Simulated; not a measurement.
Base system: MoSi2 (space group I4/mmm, No. 139; a = 3.202 Å, c = 7.819 Å).

Calculations: plane-wave PAW DFT at the r2SCAN level (unnamed code 500 eV), no SOC.

Base values:

* **Lattice parameter a**: 320.2 pm
* **Band gap**: zero

Modification: a hydrostatic pressure of 30 GPa.

**Question.** What happens to the lattice parameter a and band gap?

**Answer.** The lattice parameter a drops by 12.4 pm to 307.8 pm; the band gap is still zero.

Both runs use a Γ-centred 14 × 14 × 14 k-mesh on the three-atom primitive cell. Load acts through the strain it causes; cell and atoms are relaxed under it. No phonon test of stability was made. Competing high-pressure phases were not computed. All final runs are without spin polarisation.
